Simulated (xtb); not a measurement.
xtb 6.7.1, GFN2-xTB: Cd(OH)(acac)(dme) (CC1=CC(C)=[O]->[Cd]2([OH])([O]1)<-[O](C)CC[O]->2C), 33 atoms. The geometry is a generated start, not checked to be a minimum at this level.

```json
{
 "method": "GFN2-xTB",
 "--acc": "1 (default)",
 "--etemp (K)": "300 (default)",
 "detailed input (--input)": "none: ANC optimiser, Lindh (1995) Hessian, microcycle=20, maxdispl=1.0, hlow=0.01 (default)",
 "basis_functions": "78",
 "valence_electrons": "86"
}
```

Charge 0 and multiplicity 1 are set for this test and not shown to be the ground state.

The structure is relaxed from this start with --opt LEVEL for the levels crude, sloppy, loose, lax, normal, tight, vtight, extreme, once each. Up to the end of the extreme run atoms move by at most 1.0 Å along an axis.

Which level is enough to come within 5 meV of the tightest end point?

normal: 44 cycles against 89, ending 1.6 meV above.

| level | cycles | energy above the extreme run (meV) | gradient norm (eV/Å) |
|---|---|---|---|
| crude | 1 | 21 | 0.14 |
| sloppy | 1 | 21 | 0.14 |
| loose | 1 | 21 | 0.14 |
| lax | 2 | 21 | 0.055 |
| normal | 44 | 1.6 | 0.020 |
| tight | 55 | 0.32 | 0.011 |
| vtight | 68 | 0.077 | 0.0028 |
| extreme | 89 | — | 0.00078 |
